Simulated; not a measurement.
Os vacancy + Os vacancy in hcp Os (start: the Os site; Os 2.69 Å away; 48-site cell, 4×4×4 shifted sampling), charge 0. Computed with PBE, PAW (plane waves to 420 eV).

```yaml
total_energy_of_the_defect_cell: -523683.0476 eV
total_energy_of_the_perfect_cell: -546458.1532 eV
"μ(Os) in hcp Os, atoms added −2": -11384.5466 eV
"Δμ(Os), host crystal and elements as references": 0.000 eV
```

Task: Work out the formation energy.

Result: E_f = E(defect) − E(perfect) − Σ n μ = 22775.106 − (22769.093) = 6.01 eV.
